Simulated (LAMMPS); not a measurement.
MD of Cu (fcc) at zero pressure, 4000 atoms, as a liquid; each row is its own run.

Level of theory: classical MD, pair style eam/alloy, file AlCu.eam.alloy (LAMMPS).

```
T (K)  D(Cu) (cm²/s)
-----  -------------
950          1.12e-5
1090         1.93e-5
1220         2.89e-5
1360         4.13e-5
1490         5.06e-5
1700         7.56e-5
1770         8.09e-5
2170        0.000136
```

### Question
Fit an Arrhenius law, ln y = a + b / x, to these rows (x is the first column, y the second) and predict the run at x = 1900.

### Answer
Least squares gives a = -7.0445 and b = -4157. The slope times kB gives an activation energy of 0.36 eV. At x = 1900 the fit predicts 9.78e-5 cm²/s. The run itself gave (9.48 ± 0.07) × 10^-5 cm²/s, so the fit is 3.2 % high.

Caution (rows 950; 1090): this liquid lies under the melting point of about 1230 K that EAM-type AlCu.eam.alloy gives, so it is undercooled. The row at 1220 K lies about at the melting point.

Errors of D are the spread over four groups of atoms in one short run; a floor of about 5 %, a picked value, is safer.
